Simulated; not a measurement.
# A computed series for NaOH: pressure series

The parent structure is NaOH (space group P2_1/m, No. 11; layered, stacked along the Cartesian z axis).

```
NaOH
1.0
    3.40455     0.00000     0.00000
    0.00000     3.37085     0.00000
   -1.68728     0.00000     5.44201
Na H O
2 2 2
Direct
  0.66059   0.25000   0.81883
  0.33941   0.75000   0.18117
  0.96159   0.25000   0.42060
  0.03841   0.75000   0.57940
  0.13150   0.75000   0.75840
  0.86850   0.25000   0.24160
```

Cell and atoms are relaxed at each pressure.

Levels (PAW): PBEsol (420 eV, spin-orbit coupling left out); HSE06 (420 eV, no spin-orbit coupling).

Band gaps by level, all at the geometries relaxed with PBEsol:

```
case               PBEsol    HSE06
----------------  -------  -------
base              2.99 eV  4.83 eV
pressure −1 GPa   2.82 eV        …
pressure 0.3 GPa  3.03 eV  4.87 eV
pressure 0.7 GPa  3.08 eV  4.93 eV
pressure 1.5 GPa  3.16 eV        …
pressure 5 GPa    3.81 eV        …
pressure 7.5 GPa  4.01 eV  5.96 eV
pressure 10 GPa   4.19 eV        …
```

### Question
Some entries are withheld; estimate them.

### Answer

- pressure −1 GPa, HSE06: 4.63 eV
- pressure 1.5 GPa, HSE06: 5.02 eV
- pressure 5 GPa, HSE06: 5.74 eV
- pressure 10 GPa, HSE06: 6.17 eV

Single points use the geometry relaxed with PBEsol. Load acts through the strain it causes; cell and atoms are relaxed under it. Stability against distortions was not tested. Competing high-pressure phases were not computed. No dispersion term is included in the PBEsol runs.
